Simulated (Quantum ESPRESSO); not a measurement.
A user runs Quantum ESPRESSO on AlO2 (Pnma, 12 atoms in the cell) and asks whether the run is sound. The aim is a self-consistent single point with DFT, PBEsol, plane waves, GBRV 1.5 ultrasoft (PBESOL) pseudopotentials.

Cell that was meant: a = 9.4206 Å, b = 2.9455 Å, c = 4.8444 Å, α = 90.00°, β = 90.00°, γ = 90.00°.

Part of the input:

```fortran
   occupations = 'smearing',
   smearing = 'fermi-dirac',
   degauss = 0.0073499,
   tot_charge = -1,
/
&electrons
   conv_thr = 1.0d-10,
```

Output, abridged:

```
     Message from routine setup:
     using ibrav=0 with symmetry is DISCOURAGED, use correct ibrav instead
     G-vector sticks info
   [... lines left out ...]
        k(    1) = (   0.0000000   0.0000000   0.0000000), wk =   0.0250000
        k(    2) = (   0.0000000   0.0000000   0.3889271), wk =   0.0500000
        k(    3) = (   0.0000000   0.0000000   0.7778542), wk =   0.0500000
   [... 27 lines left out ...]

     Dense  grid:    43353 G-vectors     FFT dimensions: (  90,  30,  48)

     Smooth grid:    31049 G-vectors     FFT dimensions: (  72,  24,  40)

     Initial potential from superposition of free atoms

     starting charge      59.9906, renormalised to      61.0000
     Self-consistent Calculation

     iteration #  1     ecut=    40.00 Ry     beta= 0.30

     total energy              =    -284.68442759 Ry
     estimated scf accuracy    <       1.27135003 Ry

     iteration #  2     ecut=    40.00 Ry     beta= 0.30

     total energy              =    -284.82363634 Ry
     estimated scf accuracy    <       0.11420709 Ry

     iteration #  3     ecut=    40.00 Ry     beta= 0.30

     total energy              =    -284.83560468 Ry
     estimated scf accuracy    <       0.02775434 Ry

   [... 7 blocks of this kind left out ...]

     iteration # 11     ecut=    40.00 Ry     beta= 0.30

     total energy              =    -284.83642949 Ry
     estimated scf accuracy    <          3.1E-10 Ry

     iteration # 12     ecut=    40.00 Ry     beta= 0.30
     End of self-consistent calculation

     the Fermi energy is     4.4569 ev

!    total energy              =    -284.83642954 Ry
     estimated scf accuracy    <          6.5E-11 Ry
     smearing contrib. (-TS)   =      -0.02586778 Ry
     internal energy E=F+TS    =    -284.81056177 Ry

     convergence has been achieved in  12 iterations

     Forces acting on atoms (cartesian axes, Ry/au):

     atom    1 type  1   force =    -0.05413997    0.00000000   -0.02043317
     atom    2 type  1   force =     0.05413997    0.00000000    0.02043317
     atom    3 type  1   force =     0.05413997   -0.00000000   -0.02043317
     atom    4 type  1   force =    -0.05413997   -0.00000000    0.02043317
   [... lines left out ...]

     Total force =     0.121148     Total SCF correction =     0.000014

          total   stress  (Ry/bohr**3)                   (kbar)     P=       39.78
   0.00011718   0.00000000   0.00000000           17.24        0.00        0.00
   0.00000000   0.00020041   0.00000000            0.00       29.48        0.00
   0.00000000   0.00000000   0.00049363            0.00        0.00       72.62

   JOB DONE.
```

Task: Is this run sound? If not, what is wrong?

Result: The run is not sound. The fault is an unintended net charge. A charged periodic cell changes the electron count and is neutralised by a uniform background, so energy, forces and pressure belong to another system. To fix it, remove the charge. The run converged in 12 iterations without an error; against the sound input the pressure goes from -8.05 to 3.98 GPa and the largest force goes from 0.521 to 1.488 eV/Å.

The sound input it was made from differs as follows (other fixes are possible):
```diff
-   tot_charge = -1,
```

With that input, the run converged in 17 iterations: free energy E − TS -3879.5103 eV; Fermi level (on the code's own zero) 3.82 eV; pressure -8.05 GPa; largest force (vector length) 0.521 eV/Å (DFT, PBEsol, plane waves, GBRV 1.5 ultrasoft (PBESOL) pseudopotentials).

On the sound input: both runs are without spin polarisation. With Al³⁺, neutral AlO2 has too few electrons to fill the oxygen 2p states, and such holes can carry magnetic moments, so a spin-polarised run should be compared before the energy, forces or missing gap are relied on. The starting cell comes from a database of computed structures (which also holds hypothetical and non-ambient phases and stackings), without a prior relaxation at this level. Its lattice was rescaled by a random factor within 2.5 % of one. With a pressure of about -8 GPa the cell is away from its equilibrium volume at this level. The run gives no clean gap (levels at the Fermi energy touch, overlap or are partly filled at this smearing), which alone does not show that the compound is a metal. Without a gap this mesh is coarse (it stands for a supercell whose shortest vector is 19 Å).
